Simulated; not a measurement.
Consider ZnSe in the zinc blende structure (space group F-43m, No. 216; a = 5.733 Å).

(Cell as relaxed with PBE.)

Levels (PAW): PBE (420 eV, spin-orbit coupling left out); r2SCAN (500 eV, scalar-relativistic without spin-orbit coupling).

Each level relaxes its own structure.

| base | PBE | r2SCAN |
|---|---|---|
| volume per atom | 23.55 Å³ | 22.73 Å³ |
| lattice parameter a | 5.733 Å | 5.665 Å |
| band gap | 1.15 eV | 1.87 eV |

Modification: a hydrostatic pressure of 1.5 GPa.

```csv
quantity,PBE,r2SCAN
"valley order (the lowest conduction-band minima on the path, energy above the VBM, named in the base's zone)",Γ 1.25 eV; L along ⟨111⟩ 2.53 eV,?
lattice parameter a,5.685 Å,?
"hole mass (degenerate bands, along [100])","0.099, 0.61, 0.61 mₑ (at Γ)",?
```

**Question.** Predict the r2SCAN column.

**Answer.** 
- valley order (the lowest conduction-band minima on the path, energy above the VBM, named in the base's zone), r2SCAN: Γ 1.96 eV; L along ⟨111⟩ 3.10 eV; X along ⟨100⟩ 3.29 eV
- lattice parameter a, r2SCAN: 5.624 Å
- hole mass (degenerate bands, along [100]), r2SCAN: 0.14, 0.58, 0.58 mₑ (at Γ)

Both put the Γ valley lowest and L next; PBE's lattice parameter a lies 0.061 Å above r2SCAN's (1.1 %). Neither level is exact; r2SCAN is the comparison here, not a measurement.

Load acts through the strain it causes; cell and atoms are relaxed under it. Masses are band curvatures over ±0.01 Å⁻¹ around the edge. Stability against distortions was not tested.
